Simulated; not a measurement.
**How far PBE-D3(BJ) and r2SCAN+rVV10 part for Ge2Sb2Te5, 1 layer**

The parent structure is Ge$_{2}$Sb$_{2}$Te$_{5}$ (space group P-3m1, No. 164; a = 4.2342 Å, c = 17.4364 Å).

(Cell as relaxed with PBE-D3(BJ). The stacking is Petrov's, Te-Ge-Te-Sb-Te-Sb-Te-Ge-Te, with Ge nearest the van der Waals gap; the Kooi stacking, with Sb there, is generally found lower in energy.)

Levels (PAW, earlier PAW set): PBE-D3(BJ) (420 eV, no spin-orbit coupling); r2SCAN+rVV10 (500 eV, no spin-orbit coupling).

Each level relaxes its own structure.

```csv
base,PBE-D3(BJ),r2SCAN+rVV10
volume per atom,30.08 Å³,30.23 Å³
lattice parameter a,4.234 Å,4.214 Å
band gap,zero,zero
```

The change: a free-standing slab of 1 layer (9 atoms, 9 a layer) is cut normal to the stacking axis, with 15 Å of vacuum and the in-plane cell relaxed.

| quantity | PBE-D3(BJ) | r2SCAN+rVV10 |
|---|---|---|
| excess energy per area of both faces (slab less bulk energy over the cell's area: twice a surface energy) (uncertain by up to 0.09 J/m²) | 0.4 J/m² | [?] |
| thickness between the outermost nuclei | 14.93 Å | [?] |
| shortest interatomic distance | 2.821 Å | [?] |
| in-plane lattice parameter a | 4.197 Å | [?] |

### Question
Given the PBE-D3(BJ) results, estimate those of r2SCAN+rVV10.

### Answer

- excess energy per area of both faces (slab less bulk energy over the cell's area: twice a surface energy) (uncertain by up to 0.09 J/m²), r2SCAN+rVV10: 0.3 J/m²
- thickness between the outermost nuclei, r2SCAN+rVV10: 14.76 Å
- shortest interatomic distance, r2SCAN+rVV10: 2.800 Å
- in-plane lattice parameter a, r2SCAN+rVV10: 4.194 Å

PBE-D3(BJ)'s excess energy per area of both faces lies 0.1 J/m² above r2SCAN+rVV10's; PBE-D3(BJ)'s thickness between the outermost nuclei lies 0.17 Å above r2SCAN+rVV10's; PBE-D3(BJ)'s shortest interatomic distance lies 0.0205 Å above r2SCAN+rVV10's (0.7 %); PBE-D3(BJ)'s in-plane lattice parameter a lies 0.003 Å above r2SCAN+rVV10's. Neither level is exact; r2SCAN+rVV10 is the comparison here, not a measurement.

The excess energy carries the mismatch between the slab's and the bulk's meshes. With Sb and Te present, leaving out spin-orbit coupling can change the band edges. No phonon test of stability was made. All final runs are without spin polarisation. The D3 term's C6 switches between coordination references near this geometry, which can add small steps to energies. A zero or small gap of Ge2Sb2Te5 can be the functional's error rather than a property of the material.
